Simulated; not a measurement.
A structure of TaS2 on TaS2 (TaS2 trigonal-prismatic (1H); facing S atop S, which symmetry holds and which is mostly a maximum against sliding) off equilibrium:

```yaml
crystal:
  lattice:
    - [3.31285, 0.00000, 0.00000]
    - [-1.65642, 2.86901, 0.00000]
    - [0.00000, 0.00000, 27.38000]
  atoms:
    - { symbol: S, position: [0.66667, 0.33333, 0.32871] }
    - { symbol: Ta, position: [0.33333, 0.66667, 0.38605] }
    - { symbol: S, position: [0.66667, 0.33333, 0.44339] }
    - { symbol: S, position: [0.66667, 0.33333, 0.55661] }
    - { symbol: Ta, position: [0.00000, 0.00000, 0.61395] }
    - { symbol: S, position: [0.66667, 0.33333, 0.67129] }
```

Level of theory: PBE+D3(BJ) (plane waves to 420 eV, PAW). Scalar-relativistic, without spin–orbit coupling; the runs are not spin-polarised. Its k-point mesh 15×15×1, Fermi–Dirac width 0.05 eV. A dipole correction is on.

**Question.** What forces act on the atoms (eV/Å, in the order given)?

**Answer.** 
```tsv
atom	Fx	Fy	Fz
S1	0.000	0.000	-0.016
Ta2	0.000	0.000	0.175
S3	0.000	0.000	-0.347
S4	0.000	0.000	0.347
Ta5	0.000	0.000	-0.175
S6	0.000	0.000	0.016
```
